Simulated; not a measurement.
**Thickness series in PbI2**

The parent structure is PbI₂ in the CdI2 type structure (space group P-3m1, No. 164; a = 4.559 Å, c = 6.973 Å).

Free-standing slabs (3 atom(s) a layer) normal to the stacking axis with 15 Å of vacuum; in-plane cell relaxed.

All numbers come from PBE-D3(BJ), scalar-relativistic without spin-orbit coupling.

Computed cases, in order: 1 layer; 2 layers; 3 layers; 4 layers.

Q: Between which two neighbouring cases does the gap turn between direct and indirect?

A: Between 2 layers (2.44 eV, indirect, K–Γ (83 % along) → Γ) and 3 layers (2.33 eV, direct at Γ). The whole series: 1 layer: 2.58 eV, indirect, K–Γ (67 % along) → Γ; 2 layers: 2.44 eV, indirect, K–Γ (83 % along) → Γ; 3 layers: 2.33 eV, direct at Γ; 4 layers: 2.28 eV, direct at Γ.

Spin-orbit coupling, missing from the scalar runs, can matter with I and Pb. No phonon test of stability was made.
